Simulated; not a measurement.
**MoS2, response to strain**

Base system: MoS2 in the 3R-MoS2 type structure (space group R3m, No. 160; layered, stacked along the Cartesian z axis).

```
CELL_PARAMETERS angstrom
      1.57661     0.91026     5.99789
     -1.57661     0.91026     5.99789
      0.00000    -1.82051     5.99789
ATOMIC_POSITIONS crystal
  Mo 0.00002 0.00002 0.00002
  S  0.75353 0.75353 0.75353
  S  0.57975 0.57975 0.57975
```

Cartesian axes are those of the cell as printed.

Strains are applied to the cell and any free atomic positions relax; under biaxial strain the out-of-plane vector relaxes too; under stress the whole cell relaxes.

The values are results of PBE-D3(BJ), without spin-orbit coupling, earlier PAW set, not measurements.

Notes on the quantities. energy relative to the base: free energy F.

| variant | band gap | volume per atom | hole mass | energy relative to the base |
|---|---|---|---|---|
| base | 0.77 eV | 17.22 Å³ | 1.0 mₑ along k, 0.59 mₑ across (at T) | 0 meV/atom |
| biaxial strain −2.91 %, plane normal [001], relaxed out of plane | 0.88 eV | 16.49 Å³ | 0.79 mₑ along k, 0.90 mₑ across (at T) | +27 meV/atom |
| biaxial strain −2.36 %, plane normal [001], relaxed out of plane | 0.85 eV | 16.63 Å³ | 0.86 mₑ (at T) | +18 meV/atom |
| biaxial strain −1.04 %, plane normal [001], relaxed out of plane | 0.80 eV | 16.95 Å³ | 0.90 mₑ along k, 0.68 mₑ across (at T) | +3.3 meV/atom |
| biaxial strain −0.85 %, plane normal [001], relaxed out of plane | 0.79 eV | 17.00 Å³ | 0.94 mₑ along k, 0.66 mₑ across (at T) | +2.2 meV/atom |
| biaxial strain −0.54 %, plane normal [001], relaxed out of plane | 0.78 eV | 17.08 Å³ | 0.97 mₑ along k, 0.64 mₑ across (at T) | +0.9 meV/atom |
| biaxial strain +2.28 %, plane normal [001], relaxed out of plane | 0.52 eV | 17.79 Å³ | 1.3 mₑ along k, 0.46 mₑ across (at T) | +15 meV/atom |
| isotropic strain −0.45 % | 0.74 eV | 16.98 Å³ | 0.96 mₑ along k, 0.59 mₑ across (at T) | +0.8 meV/atom |
| uniaxial strain ε_yy = +2.02 % | 0.76 eV | 17.56 Å³ | 0.60 mₑ along x, 0.50 mₑ along y, 1.1 mₑ along z (at T) | +4.9 meV/atom |
| uniaxial stress, 3 GPa compression along x | 0.78 eV | 17.08 Å³ | 0.69 mₑ along x, 0.58 mₑ along y, 0.98 mₑ along z (at T) | +2.1 meV/atom |

Effective masses come from finite differences of ±0.01 Å⁻¹. Along k means along the line from Γ to the band edge. Beyond what the load breaks, stability against distortions was not tested.
